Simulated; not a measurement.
GaAs (F-43m) under biaxial stress in (001) (compression positive): band gap by r2SCAN with spin-orbit coupling, rigid bands (plane waves, PAW). The unloaded primitive cell (the loads refer to the axes of the conventional cubic cell, not to those listed here):

```cif
data_AsGa
_chemical_formula_sum 'Ga1 As1'
_space_group_name_H-M_alt 'P 1'
_space_group_IT_number 1
_cell_length_a 4.00125
_cell_length_b 4.00125
_cell_length_c 4.00125
_cell_angle_alpha 60.000
_cell_angle_beta 60.000
_cell_angle_gamma 60.000
loop_
_space_group_symop_operation_xyz
  'x, y, z'
loop_
_atom_site_label
_atom_site_type_symbol
_atom_site_fract_x
_atom_site_fract_y
_atom_site_fract_z
_atom_site_occupancy
Ga1 Ga 0.00000 0.00000 0.00000 1
As1 As 0.25000 0.25000 0.25000 1
```

```
biaxial stress in (001) (compression positive) (GPa)  volume per atom (Å³)  band gap (eV)
----------------------------------------------------  --------------------  -------------
-3.6                                                                 23.52           0.38
-2.4                                                                 23.21           0.57
-1.2                                                                 22.92           0.75
0                                                                    22.65              ?
1.2                                                                  22.39           0.94
2.4                                                                  22.15           0.98
3.6                                                                  21.92           1.01
```

**Question.** Fit a straight line to band gap against the load over the rows given, and predict the row at 0 GPa.

**Answer.** The means are x̄ = 0.000 GPa and ȳ = 0.7717; Σ(x − x̄)(y − ȳ) = 3.480 and Σ(x − x̄)² = 40.32, so the slope is 86.3 meV per GPa, and the rows given lie within 82 meV of the line. At 0 GPa the line gives 0.77 eV; the calculation gives 0.89 eV, 13 % from it, so the trend bends or changes character over this range.

 Stresses and pressures are the targets of the relaxation. Gaps are resolved to about 0.01 eV. The structure type is held at every load. Geometry: cell and atoms relaxed with PBEsol.
